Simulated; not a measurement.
Input:

End structure of the (100) surface of silicon, 2x1 dimers with I on every atom (bottom of the slab: dihydride, held):

```xyz
22
Lattice="7.7357 0.0000 0.0000 0.0000 3.8679 0.0000 0.0000 0.0000 29.0000" Properties=species:S:1:pos:R:3 pbc="T T T"
Si     1.9339     0.0000     9.0827
Si     5.8018     0.0000     9.0827
Si     1.9339     1.9339    10.4502
Si     5.8018     1.9339    10.4502
Si    -0.0156     1.9339    11.8137
Si     3.8835     1.9339    11.8137
Si    -0.0355     0.0000    13.1790
Si     3.9034     0.0000    13.1790
Si     1.9339     0.0000    14.4609
Si     5.8018     0.0000    14.6267
Si     1.9339     1.9339    15.7928
Si     5.8018     1.9339    16.0294
Si     0.0950     1.9339    17.2818
Si     3.7728     1.9339    17.2818
Si     0.7221     0.0000    18.4907
Si     3.1458     0.0000    18.4907
H      3.0709     0.0000     8.1352
H      0.7970     0.0000     8.1352
H      6.9388     0.0000     8.1352
H      4.6648     0.0000     8.1352
I      7.7247     0.0000    20.8342
I      3.8789     0.0000    20.8342
```

Set-up: 22 atoms, 12.7 Å thick at the start with caps and adatoms (thin: gaps and levels are the slab's own); mesh 2x4x1; 0.025 eV smearing; dipole correction on; single point; on the structure that PBE left under its start's symmetry; no spin, no spin-orbit, no U. It is one candidate, not shown to be the stable structure of the face.

Task: What is the computed gap of the slab on its k-mesh (HSE06, at the PBE geometry)?

Result: 1.40 eV

Task: What is the computed highest filled level below the top vacuum level (HSE06, at the PBE geometry)?

Result: 5.58 eV
